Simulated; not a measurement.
## A computed series for HfO2: response to strain

Base system: HfO$_{2}$ in the fluorite structure (space group Fm-3m, No. 225; a = 5.098 Å).

Strains are applied to the cell and any free atomic positions relax.

All numbers come from PBE (PAW, spin-orbit coupling left out).

Notes on the quantities. energy relative to the base: free energy F.

```tsv
case	electron mass	energy relative to the base	band gap
base	1.2 mₑ along k, 0.74 mₑ across (at X)	0 meV/atom	3.75 eV
isotropic strain −3.00 %	1.1 mₑ along k, 0.70 mₑ across (at X)	+76 meV/atom	3.96 eV
isotropic strain −2.50 %	–	+52 meV/atom	3.93 eV
isotropic strain −2.00 %	1.1 mₑ along k, 0.71 mₑ across (at X)	+33 meV/atom	3.89 eV
isotropic strain −1.50 %	1.1 mₑ along k, 0.72 mₑ across (at X)	+18 meV/atom	3.86 eV
isotropic strain −1.00 %	1.2 mₑ along k, 0.72 mₑ across (at X)	+7.9 meV/atom	3.82 eV
isotropic strain −0.50 %	1.2 mₑ along k, 0.73 mₑ across (at X)	+2.0 meV/atom	3.78 eV
isotropic strain +0.50 %	1.2 mₑ along k, 0.74 mₑ across (at X)	+1.9 meV/atom	3.71 eV
isotropic strain +2.50 %	1.3 mₑ along k, 0.77 mₑ across (at X)	+44 meV/atom	3.56 eV
isotropic strain +3.00 %	–	___	___
```

Problem. What belongs in the blanks?

Solution. 
- isotropic strain +3.00 %, energy relative to the base: +62 meV/atom
- isotropic strain +3.00 %, band gap: 3.52 eV

With Hf present, leaving out spin-orbit coupling can change the band edges. Effective masses come from finite differences of ±0.01 Å⁻¹. Along k means along the line from Γ to the band edge. No phonon test of stability was made. This is not the structure that HfO2 has at room temperature and ambient pressure.
